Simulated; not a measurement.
The band gap in a series of structures.

Cell A: BaTiO3 (cubic perovskite, Pm-3m), 5 atoms in the cell; spin state with PBE: run without spin, k-point mesh 8×8×8 on the run's own vectors.
Space group Pm-3m (No. 221); a = b = c = 4.0192 Å, α = β = γ = 90.00°

```csv
atom,site,symmetry,x,y,z
Ba,1a,m-3m,0.0000,0.0000,0.0000
Ti,1b,m-3m,0.5000,0.5000,0.5000
O,3c,4/mm.m,0.0000,0.5000,0.5000
```

Cell B: BaSnO3 (cubic perovskite, Pm-3m), 5 atoms in the cell, k-point mesh 8×8×8 on the run's own vectors.
```
CELL_PARAMETERS angstrom
      4.17613     0.00000     0.00000
      0.00000     4.17613     0.00000
      0.00000     0.00000     4.17613
ATOMIC_POSITIONS crystal
  Ba 0.00000 0.00000 0.00000
  Sn 0.50000 0.50000 0.50000
  O  0.50000 0.50000 0.00000
  O  0.50000 0.00000 0.50000
  O  0.00000 0.50000 0.50000
```

Plane-wave PAW calculations with the program, its PAW set soft_1, cutoff 420 eV, 500 eV for r2SCAN. The structures are at rest with PBE; other levels are single points on them. Neutral cells; Fermi-Dirac smearing of at most 0.05 eV in the solids, energies taken to zero width. The lattices are those relaxed with PBE, so at other levels the solids can be strained, which adds to the spread. The structures are the rest points that the relaxations reached, not proven lowest. Spin-orbit coupling is left out. A dispersion term ran beside these levels; it doesn't touch the electrons. Gaps are highest filled to lowest empty Kohn-Sham level on the run's k-point mesh, states of defects and surfaces included; edges off the mesh make the true gap smaller, and under 0.08 eV counts as none.

### Question
Predict the band gap (eV) of each cell with r2SCAN.

### Answer
```tsv
system	r2SCAN
A	2.13 (indirect)
B	1.17 (indirect)
```

With r2SCAN the value of A exceeds that of B by 0.96 eV.

### Question
And at the other levels?

### Answer
```
cell              PBE
----  ---------------
A     1.79 (indirect)
B     0.48 (indirect)
```

With PBE the value of A exceeds that of B by 1.31 eV.
